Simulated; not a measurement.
# Na3Sb, response to strain

The reference is Na$_{3}$Sb (space group P6_3/mmc, No. 194; a = 5.3122 Å, c = 9.4529 Å). Axes: x lies along a and z along c of the hexagonal cell.

Strains are applied to the cell and any free atomic positions relax.

Calculations: PBEsol (plane waves to 420 eV, PAW, without spin-orbit coupling).

```
uniaxial strain ε_zz (%)  band gap (eV)
------------------------  -------------
-3                                 0.55
-2.25                                 ?
-1.5                               0.49
-0.75                              0.46
0                                  0.43
```

**Question.** Fit E_g = E₀ + Dε (ε in %) to the rows shown and predict the withheld row.

**Answer.** Least squares on the printed values gives E₀ = 0.43 eV, D = -40.0 meV per % of strain (largest residual 0.00 eV); this predicts 0.52 eV, and the run gives 0.52 eV, in agreement.

Spin-orbit coupling, missing from the scalar runs, can matter with Sb. Gaps are read on the SCF mesh and a high-symmetry path. Whether these cells are dynamically stable was not tested.

The program is an electronic-structure code.
